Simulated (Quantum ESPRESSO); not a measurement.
A user runs Quantum ESPRESSO on LaH2 (P1, 3 atoms in the cell) and asks whether the run is sound. The aim is a self-consistent single point with DFT, LDA (PZ), plane waves, GBRV 1.5 ultrasoft (LDA) pseudopotentials.

Cell that was meant: a = 3.9923 Å, b = 3.9923 Å, c = 3.9923 Å, α = 60.00°, β = 60.00°, γ = 60.00°.

Part of the input:

```fortran
  ibrav = 0,
  nat = 3,
  ntyp = 2,
  ecutwfc = 12,
  ecutrho = 60,
  occupations = 'smearing',
  smearing = 'marzari-vanderbilt',
  degauss = 0.0147,
```

Log, with long lists cut:

```
     G-vector sticks info
     --------------------
     sticks:   dense  smooth     PW     G-vecs:    dense   smooth      PW
   [... lines left out ...]
        k(    2) = (   0.1414214   0.1414214  -0.1414214), wk =   0.0320000
        k(    3) = (   0.2828427   0.2828427  -0.2828427), wk =   0.0320000
   [... 60 lines left out ...]

     Dense  grid:     2421 G-vectors     FFT dimensions: (  20,  20,  20)

     Smooth grid:     1687 G-vectors     FFT dimensions: (  18,  18,  18)

     Initial potential from superposition of free atoms

     starting charge      12.9713, renormalised to      13.0000

     negative rho (up, down):  8.255E-02 0.000E+00
     Self-consistent Calculation

     iteration #  1     ecut=    12.00 Ry     beta= 0.30

---- Real-time Memory Report at c_bands before calling an iterative solver
            63 MiB given to the printing process from OS
            16 MiB allocation reported by mallinfo(arena+hblkhd)
------------------

     negative rho (up, down):  7.912E-02 0.000E+00

     total energy              =    -104.57669378 Ry
     estimated scf accuracy    <       0.14289998 Ry

     iteration #  2     ecut=    12.00 Ry     beta= 0.30

   [... lines left out ...]
            37 MiB allocation reported by mallinfo(arena+hblkhd)
------------------

     negative rho (up, down):  7.336E-02 0.000E+00

     total energy              =    -104.56834101 Ry
     estimated scf accuracy    <          1.9E-10 Ry

     iteration # 12     ecut=    12.00 Ry     beta= 0.30

---- Real-time Memory Report at c_bands before calling an iterative solver
            70 MiB given to the printing process from OS
            37 MiB allocation reported by mallinfo(arena+hblkhd)
------------------

     negative rho (up, down):  7.336E-02 0.000E+00
     End of self-consistent calculation

     the Fermi energy is     9.2537 ev

!    total energy              =    -104.56834101 Ry
     estimated scf accuracy    <          1.8E-11 Ry
     smearing contrib. (-TS)   =      -0.00190950 Ry
     internal energy E=F+TS    =    -104.56643150 Ry

     convergence has been achieved in  12 iterations

     negative rho (up, down):  7.336E-02 0.000E+00

     Forces acting on atoms (cartesian axes, Ry/au):

     atom    1 type  1   force =    -0.00381798   -0.00121788    0.00562108
     atom    2 type  1   force =    -0.00473295   -0.00328888   -0.00065545
     atom    3 type  2   force =     0.00855093    0.00450676   -0.00496563

     Total force =     0.014121     Total SCF correction =     0.000001

     negative rho (up, down):  7.336E-02 0.000E+00
          total   stress  (Ry/bohr**3)                   (kbar)     P=     -112.09
  -0.00076337   0.00004282   0.00001350         -112.30        6.30        1.99
   0.00004282  -0.00076039   0.00000578            6.30     -111.86        0.85
   0.00001350   0.00000578  -0.00076215            1.99        0.85     -112.12

   JOB DONE.
```

Task: Can these results be used? Check the input.

Result: The run is not sound. The fault is a basis or grid far too coarse for these potentials. The error of an incomplete plane-wave basis or grid does not cancel at such settings. To fix it, restore the cutoff that the potentials need and check convergence. The run converged in 12 iterations without an error; against the sound input the free energy goes up by 376 meV/atom, the pressure goes from -2.81 to -11.21 GPa and the largest force goes from 0.324 to 0.279 eV/Å.

The sound input it was made from differs as follows (other fixes are possible):
```diff
-  ecutwfc = 12,
-  ecutrho = 60,
+  ecutwfc = 40,
+  ecutrho = 200,
```

With that input, the run converged in 21 iterations: free energy E − TS -1423.8520 eV; Fermi level (on the code's own zero) 9.17 eV; pressure -2.81 GPa; largest force (vector length) 0.324 eV/Å (DFT, LDA (PZ), plane waves, GBRV 1.5 ultrasoft (LDA) pseudopotentials).

On the sound input: the starting cell comes from a database of published, mostly measured structures (it also holds non-ambient and calculated ones), without a prior relaxation at this level. Its atoms were displaced at random from the sites of space group no. 225.
